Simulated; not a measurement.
# TlSe, pressure series

Consider TlSe (space group I4/mcm, No. 140; a = 7.944 Å, c = 6.969 Å).

Cell and atoms are relaxed at each pressure.

Method: PBEsol, PAW, cutoff 420 eV, spin-orbit coupling left out.

```tsv
P (GPa)	V (Å³/atom)
-1.00	28.645
0.30	27.191
0.70	26.820
1.50	26.171
2.99	25.156
5.01	24.077
7.50	23.029
10.00	22.164
```

Problem. Fit a third-order Birch–Murnaghan equation of state.

Solution. Least squares on P(V) = (3B₀/2)[(V₀/V)^(7/3) − (V₀/V)^(5/3)]·[1 + (3/4)(B₀′ − 4)((V₀/V)^(2/3) − 1)] gives V₀ = 27.49 Å³/atom, B₀ = 27 GPa and B₀′ = 5.0.

Load acts through the strain it causes; cell and atoms are relaxed under it. Whether these cells are dynamically stable was not tested. No other phases were tried under pressure. The final runs are not spin-polarised.
